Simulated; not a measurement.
## AlCr₂C (P6₃/mmc, No. 194)

Computed with HSE06 (PAW).

Run with plane-wave cutoff 500 eV, 12×12×2 k mesh (along the axes of the cell as run), Fermi–Dirac smearing 0.05 eV, spin-polarised with parallel moments, scalar-relativistic PAW data made under PBE.

Cell: relaxed with r²SCAN: a = 2.8378 Å, b = 2.8378 Å, c = 12.6929 Å, α = 90.00°, β = 90.00°, γ = 120.00°.

```json
{
 "magnetic moment (largest site, within a sphere)": "0.97 μB",
 "band_gap": "none"
}
```

Note: the magnetic order was assumed, not searched for or taken from measurement; hybrids on metals are sensitive to the k mesh and can open a false gap; the moments ended far under their starting size, a low-moment state that need not be the lowest; cell and atoms aren't relaxed at this level (largest force 0.35 eV/Å, pressure -4.0 GPa).

Moments are spin moments.

It cost about 80 core-minutes (a rough figure) of CPU time.
